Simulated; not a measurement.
Cell and atoms of amorphous Si$_{30}$N$_{40}$H$_{6}$: The frame is taken from the quench, at a set temperature of 300 K (mean kinetic temperature of the stretch 405 K), run with the CHGNet potential and a short-range wall. N atoms were pushed apart under 1.9 Å during the dynamics, to hinder bonds among them. The volume is set by the preparation, not predicted. It is a model cell: composition and starting density were chosen by hand, and all elements were melted together. Formal charges leave 6 electrons over. Levels lie close to the Fermi energy in this frame, and no moments were tried. The stretch lasted under a few ps.

```yaml
crystal:
  lattice:
    - [9.35886, 0.00000, 0.00000]
    - [0.00000, 9.35886, 0.00000]
    - [0.00000, 0.00000, 9.35886]
  atoms:
    - { symbol: Si, position: [0.08574, 0.74333, 0.36088] }
    - { symbol: Si, position: [0.88430, 0.66993, 0.10967] }
    - { symbol: Si, position: [0.28627, 0.74290, 0.57796] }
    - { symbol: Si, position: [0.36754, 0.77443, 0.26026] }
    - { symbol: Si, position: [0.82232, 0.41627, 0.15214] }
    - { symbol: Si, position: [0.96336, 0.68736, 0.62792] }
    - { symbol: Si, position: [0.98381, 0.43562, 0.45306] }
    - { symbol: Si, position: [0.56840, 0.26535, 0.22435] }
    - { symbol: Si, position: [0.95177, 0.21389, 0.69804] }
    - { symbol: Si, position: [0.56361, 0.38686, 0.54482] }
    - { symbol: Si, position: [0.94088, 0.99502, 0.29475] }
    - { symbol: Si, position: [0.11000, 0.93193, 0.74296] }
    - { symbol: Si, position: [0.54790, 0.53336, 0.27927] }
    - { symbol: Si, position: [0.60648, 0.15829, 0.71122] }
    - { symbol: Si, position: [0.43400, 0.09274, 0.97914] }
    - { symbol: Si, position: [0.53871, 0.58125, 0.76173] }
    - { symbol: Si, position: [0.77426, 0.98769, 0.60638] }
    - { symbol: Si, position: [0.18698, 0.03831, 0.49950] }
    - { symbol: Si, position: [0.14768, 0.82294, 0.04557] }
    - { symbol: Si, position: [0.78436, 0.74353, 0.81622] }
    - { symbol: Si, position: [0.62009, 0.35879, 0.90803] }
    - { symbol: Si, position: [0.30678, 0.32413, 0.39593] }
    - { symbol: Si, position: [0.06510, 0.13645, 0.98967] }
    - { symbol: Si, position: [0.80795, 0.23513, 0.42024] }
    - { symbol: Si, position: [0.97858, 0.45253, 0.87156] }
    - { symbol: Si, position: [0.22929, 0.61882, 0.81432] }
    - { symbol: Si, position: [0.23375, 0.35357, 0.64485] }
    - { symbol: Si, position: [0.61598, 0.65086, 0.06082] }
    - { symbol: Si, position: [0.49244, 0.88336, 0.72026] }
    - { symbol: Si, position: [0.36065, 0.02974, 0.25626] }
    - { symbol: N, position: [0.21939, 0.68306, 0.97298] }
    - { symbol: N, position: [0.95226, 0.49877, 0.04810] }
    - { symbol: N, position: [0.68768, 0.31895, 0.09353] }
    - { symbol: N, position: [0.55653, 0.52577, 0.94350] }
    - { symbol: N, position: [0.88994, 0.58782, 0.76905] }
    - { symbol: N, position: [0.08231, 0.95961, 0.92882] }
    - { symbol: N, position: [0.00049, 0.11213, 0.15861] }
    - { symbol: N, position: [0.09221, 0.10490, 0.64709] }
    - { symbol: N, position: [0.96154, 0.62699, 0.45237] }
    - { symbol: N, position: [0.15630, 0.45489, 0.78751] }
    - { symbol: N, position: [0.12891, 0.73757, 0.68522] }
    - { symbol: N, position: [0.37384, 0.64277, 0.69588] }
    - { symbol: N, position: [0.46592, 0.90821, 0.34332] }
    - { symbol: N, position: [0.89246, 0.84919, 0.68401] }
    - { symbol: N, position: [0.16905, 0.41502, 0.47822] }
    - { symbol: N, position: [0.63822, 0.40862, 0.71290] }
    - { symbol: N, position: [0.79236, 0.11728, 0.72152] }
    - { symbol: N, position: [0.90051, 0.35644, 0.30682] }
    - { symbol: N, position: [0.52119, 0.20304, 0.86579] }
    - { symbol: N, position: [0.26698, 0.90675, 0.16186] }
    - { symbol: N, position: [0.62272, 0.74502, 0.73682] }
    - { symbol: N, position: [0.02335, 0.76381, 0.18267] }
    - { symbol: N, position: [0.29726, 0.92954, 0.63570] }
    - { symbol: N, position: [0.82787, 0.05383, 0.43393] }
    - { symbol: N, position: [0.26003, 0.19590, 0.97672] }
    - { symbol: N, position: [0.45439, 0.93215, 0.89295] }
    - { symbol: N, position: [0.73368, 0.57532, 0.19674] }
    - { symbol: N, position: [0.41597, 0.39015, 0.25209] }
    - { symbol: N, position: [0.25725, 0.14833, 0.37084] }
    - { symbol: N, position: [0.76288, 0.75096, 0.99662] }
    - { symbol: N, position: [0.39908, 0.32138, 0.56722] }
    - { symbol: N, position: [0.06938, 0.92199, 0.41661] }
    - { symbol: N, position: [0.47220, 0.12771, 0.14922] }
    - { symbol: N, position: [0.26051, 0.69747, 0.39875] }
    - { symbol: N, position: [0.63453, 0.27722, 0.39969] }
    - { symbol: N, position: [0.58474, 0.00473, 0.62144] }
    - { symbol: N, position: [0.48215, 0.67278, 0.17944] }
    - { symbol: N, position: [0.98825, 0.26338, 0.88244] }
    - { symbol: N, position: [0.56664, 0.55864, 0.46092] }
    - { symbol: N, position: [0.90132, 0.31810, 0.56585] }
    - { symbol: H, position: [0.66595, 0.60141, 0.47937] }
    - { symbol: H, position: [0.99538, 0.21373, 0.20155] }
    - { symbol: H, position: [0.26302, 0.27220, 0.89189] }
    - { symbol: H, position: [0.57576, 0.93741, 0.34826] }
    - { symbol: H, position: [0.27235, 0.26294, 0.06935] }
    - { symbol: H, position: [0.42055, 0.84816, 0.95815] }
```

The numbers are results of PBE, scalar-relativistic without spin-orbit coupling (plane waves to 420 eV, PAW), not measurements. Sampling: the zone centre alone; Fermi-Dirac width 0.02 eV; no spin polarisation. One k-point is coarse where levels lie close to the Fermi energy, as here: forces can move by some tenths of an eV/Å on a denser mesh.

**Question.** What static pressure (without the ions' kinetic part) does the frame have on this sampling and cutoff?

**Answer.** 7.09 GPa

**Question.** Give the DFT forces beside those of the CHGNet potential, and the mean absolute difference of the components.

**Answer.** 
```tsv
atom	Fx	Fy	Fz	Fx CHGNet	Fy CHGNet	Fz CHGNet
Si1	-1.52	0.73	-0.68	-0.69	0.35	-0.26
Si2	0.52	-0.53	0.22	0.44	-0.81	0.05
Si3	-0.51	1.88	-1.05	-0.82	1.25	-0.71
Si4	-0.02	1.56	1.64	-0.43	1.72	1.06
Si5	1.23	0.28	0.63	1.24	0.64	0.82
Si6	-0.65	-0.97	0.40	-0.04	-0.63	0.43
Si7	1.84	0.64	-0.72	1.31	0.51	-0.46
Si8	-1.51	1.53	0.17	-1.34	0.15	0.00
Si9	-0.37	-1.83	2.75	-0.68	-1.48	2.01
Si10	1.06	-1.41	0.13	0.76	0.43	-0.71
Si11	-1.24	-2.36	-0.35	0.44	-0.25	0.24
Si12	0.00	0.15	-0.78	0.01	-0.27	0.14
Si13	-0.82	-1.13	1.33	-0.47	0.20	0.65
Si14	1.42	2.57	-0.97	0.92	0.84	0.71
Si15	-0.39	0.55	-1.90	-0.29	0.18	-1.53
Si16	1.40	-0.57	-0.73	0.16	-0.10	-0.21
Si17	0.84	-1.59	-1.54	0.32	-1.38	-1.07
Si18	-0.05	-0.44	1.80	-0.10	-0.23	0.45
Si19	-0.25	1.23	0.91	0.16	0.75	0.59
Si20	1.54	-0.44	-1.16	1.21	-0.40	-0.76
Si21	1.48	-1.19	-0.26	-0.11	-0.79	-0.06
Si22	1.02	0.88	-0.39	0.64	0.16	-0.24
Si23	0.43	-0.68	-0.33	0.65	-0.68	-0.44
Si24	0.25	0.54	1.42	0.48	0.50	0.45
Si25	1.10	-0.21	0.02	0.91	0.19	-0.02
Si26	-1.07	0.46	-0.75	-0.57	0.68	-0.68
Si27	-0.86	-0.52	1.47	-0.50	0.34	0.32
Si28	0.55	0.17	-0.47	0.29	-0.09	0.12
Si29	-0.28	0.46	-0.94	-0.24	0.31	0.01
Si30	-0.07	1.81	1.26	0.33	0.72	0.85
N31	0.53	0.20	0.39	0.36	0.03	0.14
N32	-0.96	0.77	0.21	-0.72	0.61	0.12
N33	-1.16	-2.06	-1.31	-0.80	-1.52	-1.25
N34	-1.09	1.02	-1.29	-0.66	0.56	-1.01
N35	0.07	0.58	0.04	-0.25	-0.07	0.12
N36	0.37	-0.72	-1.39	0.10	-0.36	-1.18
N37	0.29	1.02	0.34	-0.05	-0.07	0.31
N38	0.26	-1.81	0.72	0.38	-0.46	0.70
N39	0.37	-0.06	0.61	0.19	-0.11	0.30
N40	0.08	0.99	-0.01	0.46	-0.24	-0.12
N41	0.80	-0.44	0.49	0.35	-0.44	0.23
N42	1.16	-1.77	1.99	1.49	-1.67	1.36
N43	0.68	0.68	0.36	0.68	0.88	0.45
N44	-2.66	0.94	0.05	-1.64	1.53	0.02
N45	-1.17	-0.06	-0.71	-1.04	-0.19	-0.32
N46	-1.48	2.51	0.29	-0.76	0.89	0.38
N47	1.09	1.84	1.79	0.75	1.81	1.34
N48	0.22	-0.71	-0.04	0.19	-0.31	-0.14
N49	0.69	0.76	0.51	0.80	0.87	0.07
N50	0.56	-1.41	-0.07	0.28	-1.08	0.17
N51	-1.11	-0.51	0.06	-0.84	-0.49	-0.17
N52	0.35	-0.48	-0.40	-0.81	0.06	-0.05
N53	0.09	-0.69	-0.95	0.46	-0.21	-0.87
N54	-0.22	0.84	-0.16	-0.38	-0.31	-0.39
N55	-0.79	0.81	1.29	-0.52	0.79	0.69
N56	-0.70	-0.39	1.93	-0.41	-0.17	1.20
N57	-0.19	0.96	0.06	-0.29	0.23	0.40
N58	0.46	-0.45	1.06	0.83	0.12	0.50
N59	0.93	-1.33	-1.15	0.66	-0.95	-0.46
N60	0.24	0.84	-0.20	0.15	0.78	-0.10
N61	-1.34	0.62	-1.10	-0.92	-0.36	-0.22
N62	0.90	-0.98	-0.83	0.19	-0.52	-0.71
N63	0.56	-0.76	1.29	0.63	-0.26	0.85
N64	0.45	0.35	-0.71	0.28	0.28	-0.46
N65	-0.56	-0.03	0.20	-0.41	-0.28	0.28
N66	-0.15	-2.53	-0.26	-0.24	-1.14	-0.86
N67	0.40	-0.52	-0.48	0.50	-0.96	-0.70
N68	-1.25	-0.01	-1.37	-1.06	0.18	-1.12
N69	0.44	-0.31	0.30	0.13	-0.46	0.14
N70	-0.73	2.10	-1.51	-0.33	1.29	-0.98
H71	-0.05	0.34	0.07	0.06	0.15	-0.05
H72	0.11	0.17	0.27	-0.13	0.14	0.36
H73	-0.12	-0.69	0.20	-0.07	-0.44	0.48
H74	-1.61	-0.90	0.00	-1.45	-0.63	-0.04
H75	0.07	-0.52	-1.08	-0.17	-0.44	-0.79
H76	0.11	0.23	-0.62	0.04	0.14	-0.36
```
(forces in eV/Å)
Mean absolute difference 0.402 eV/Å against an r.m.s. DFT component of 0.99 eV/Å.
